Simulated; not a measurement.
# Pulling apart wurtzite ZnO on a (10-10) plane

A periodic column of 20 atoms of wurtzite ZnO on a (10-10) plane, 14.2 Å high with a cross-section of 17.36 Å², is opened rigidly by δ between two planes (OZn and OZn) that lie 1.89 Å apart in the crystal; no atom relaxes. E is the energy per area over the closed crystal. It reaches 2.35 J/m² at δ = 3.5 Å and 2.380 J/m² at 7 Å, which is taken as W, the work of separation into unrelaxed faces. Rose's binding relation, made for metals, has E = W·[1 - (1 + t)·exp(-t)] with t = δ/λ, so each row gives a t, and t should be a line through zero in δ. At large t a small error in W moves t much: 1 % in W is about 0.05 at t = 3. Level of theory: PBE (plane waves to 420 eV, PAW). All rows share a 8×5×2 k mesh and Fermi-Dirac smearing of 0.05 eV (energies taken to zero smearing), without spin polarisation or spin-orbit coupling.

```
δ (Å)     t  E (J/m²)
-----  ----  --------
0.30   0.69     0.365
0.45   1.03     0.654
0.60   1.36     0.939
0.80   1.79     1.274
1.00   2.22     1.546
1.70      ?         ?
```

The 5 complete rows are fitted with a straight line, t against δ. With u = δ - 0.63, the rows have u = -0.33000, -0.18000, -0.03000, 0.17000, 0.37000. Means: u 0, t 1.418. About the means, the sum of products is 0.67180 and the sum of squares of u is 0.30800; the slope is their ratio. Least squares gives t = 1.418 + 2.181·u. Residuals (row less fit): -0.008, 0.005, 0.007, 0.001, -0.005; standard error 0.008 (degrees of freedom: 3). The slope gives λ = 0.46 Å, and the line's value at δ = 0 is 0.04, where the relation has zero. The relation's largest opening stress is W/(e·λ) = 2.380/(2.718 × 0.46) × 10 = 19 GPa; the steepest step between computed openings has 19 GPa.

Estimate the missing t (δ = 1.70); what did the run itself give?

u = 1.07000, so t = 1.418 + 2.181 × 1.07000 = 3.752. The calculation gives 3.61, 0.142 below the prediction (4.9 % of the range of t in the table). The row lies outside the fitted rows, so this is an extrapolation.

 Openings of 0.15, 1.3, 2.2 and 2.8 Å were run too and aren't shown. Only series are tabulated where E rises all the way to W of 0.6 J/m² or more and the shown t lie near a line through zero, so the table doesn't show how often the relation holds.

In energy, the predicted t means E = 2.380 × [1 - (1 + 3.75)·exp(-3.75)] = 2.11 J/m², against 2.08 J/m² from the run.

Each row is one calculation, so residuals can be the form's limits or numerical noise.
